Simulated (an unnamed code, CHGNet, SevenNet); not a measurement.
## MoPt2 (Immm, No. 71): properties by level of theory

```csv
level (code),equilibrium volume per atom (Å³/atom),enthalpy of formation (eV/atom)
CHGNet 0.3.0,15.52,-0.314
SevenNet-l3i5,15.47,-0.392
LDA (unnamed code),14.61,-0.415
RPBE (unnamed code),15.62,-0.362
PBEsol-D3(BJ) (unnamed code),14.48,-0.413
r²SCAN-D4 (unnamed code),15.00,-0.395
```

Caveats: the relaxation could not lower the start's symmetry, so the cell can be a saddle point above a distorted one (CHGNet 0.3.0, SevenNet-l3i5, LDA, RPBE, PBEsol-D3(BJ), r²SCAN-D4). The unnamed code's density-functional and Hartree–Fock values are scalar-relativistic unless marked +SOC, with PAW data made under PBE.

The crystal itself was run without spin with LDA, RPBE, PBEsol-D3(BJ), r²SCAN-D4; a magnetic state was not tried in these runs.

The computed numbers hold no vibrational or temperature effects.

The unnamed code is a first-principles code.
